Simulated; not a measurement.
## PbF2: response to strain

Start from PbF₂ in the fluorite structure (space group Fm-3m, No. 225; a = 6.001 Å). Axes: x, y, z lie along the cube axes.

Strains are applied to the cell and any free atomic positions relax.

Calculations: PBE, no spin-orbit coupling.

```tsv
uniaxial strain ε_zz (%)	band gap (eV)
-3	4.30
-2.5	4.32
-2	4.34
-1.5	?
-1	4.38
-0.5	4.40
0	4.42
```

Task: Fit E_g = E₀ + Dε (ε in %) to the rows shown and predict the withheld row.

Result: Least squares on the printed values gives E₀ = 4.42 eV, D = 40.0 meV per % of strain (largest residual 0.00 eV); this predicts 4.36 eV, and the run gives 4.36 eV, in agreement.

Spin-orbit coupling, missing from the scalar runs, can matter with Pb. Stability against distortions was not tested.
